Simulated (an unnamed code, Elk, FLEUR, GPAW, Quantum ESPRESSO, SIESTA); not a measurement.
# One structure in several programs: Co (P6_3/mmc, 2 atoms in the cell)

Self-consistent single point, at a second geometry (lattice scaled by 0.98). First geometry:

```xyz
2
Lattice="2.4505 0.0000 0.0000 -1.2252 2.1222 0.0000 0.0000 0.0000 3.9862" Properties=species:S:1:pos:R:3 pbc="T T T"
Co     0.0000     1.4148     0.9965
Co     1.2252     0.7074     2.9896
```
Moments meant for the start (each program seeds them in its own way; μB, in the order of the atoms Co Co): 3.0 3.0.

Shared settings, as the unnamed code writes them: kpoints.mp_grid.grid = 12 12 7; scf.occupations.method = gaussian; scf.occupations.width = 0.05 eV. Potentials and cutoffs stand in the table.

| code | model | ΔF from the first geometry (meV/atom) | pressure (GPa) | size of the net moment (μB/atom) | cutoff |
|---|---|---|---|---|---|
| FLEUR | PBE, all-electron FLAPW (FLEUR), scalar-relativistic valence | – | – | 1.49 | Kmax 3.8 1/bohr |
| Elk | PBE, all-electron FP-LAPW, Elk's shipped species files, APW+lo basis with extra local orbitals | – | – | 0.00 | rgkmax 7.5 |
| SIESTA | GGA PBE, numerical atomic orbitals TZP, PseudoDojo PBE standard norm-conserving potentials (rewritten from UPF to PSML) | 39.4 | 19.42 | 1.49 | grid 400 Ry |
| Quantum ESPRESSO | PBE, PSlibrary PAW (PBE) pseudopotentials | 75.9 | 27.86 | 1.49 | 50 Ry |
| unnamed code | PBE, PAW files | 72.8 | 28.31 | 1.49 | default |
| GPAW | PBE, GPAW PAW datasets PBE (gpaw-data 1.0.1) | 80.9 | 30.71 | 1.49 | 800 eV |

For Quantum ESPRESSO (by 1.5 GPa) the energy change implies a higher mean pressure, against the two pressures, than for the other programs: a sign of finite-basis (Pulay) stress.

A dash marks a value that a program does not give, or that is left out as unsure.

Elk's run ended without a net moment, so not in the ferromagnetic state that the other programs reached. Hcp cobalt is ferromagnetic, and Elk's 0.00 is a missed state, not what PBE predicts for the ground state.

On the unnamed code's run: the magnetic order is the one reached from the typed start; others were not searched systematically.

The spread over the programs that give each value: ΔF from the first geometry within 41.5 meV/atom; pressure within 11.29 GPa; size of the net moment within 1.49 μB/atom, all of it from Elk's other magnetic state (the rest agree on 1.49).

SIESTA uses small atom-centred bases, whose incompleteness enters pressures, forces and empty levels differently from a plane-wave cutoff. FLEUR and Elk treat all electrons, but the usual bases taken here (sphere radii, linearisation, local orbitals, empty states) were not tested for convergence, so the values are no reference for the others. The unnamed code's pressure is given at a fixed set of plane waves, as the other plane-wave codes print theirs; with its correction for the finite basis it is 28.59 GPa (the shift of 0.29 GPa shows how far the cutoff is from converged). In the pressure, SIESTA (by 8.89) and GPAW (by 2.41) lie more than 1 GPa from the median of the plane-wave programs.

The starting cell comes from a database of computed structures (which also holds hypothetical and non-ambient phases and stackings), without a prior relaxation at this level. Its lattice was rescaled by a random factor within 2.5 % of one. For this run, on top of that: lattice scaled by 0.98.

Keys are those of the unnamed code.
